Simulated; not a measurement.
# The 1x1 (111) surface of rock-salt TiN (cut with top plane N)

Host crystal: rock-salt TiN, a metal or without a clear band gap (PBE).

Calculation: r2SCAN, at the PBE geometry (plane waves to 500 eV, PAW).

Model: 28-atom slab in a 2x2 cell, Ti12N16 with N on both faces (so Ti3N4 overall, which balances as Ti4+ and N3-, unlike metallic bulk TiN; the gap belongs to this N-rich thin slab and not to thick TiN), 6.9 Å thick at the start, 5x5x1 mesh, Fermi-Dirac 0.1 eV, dipole correction, single point; on the structure that PBE left under its start's symmetry; no spin, no spin-orbit, no U.

```
Item                                                                     Value
-----------------------------------------------  -----------------------------
gap of the slab on its k-mesh                                          1.34 eV
highest filled level below the top vacuum level                        8.05 eV
cost                                             very roughly 110 core-seconds
```
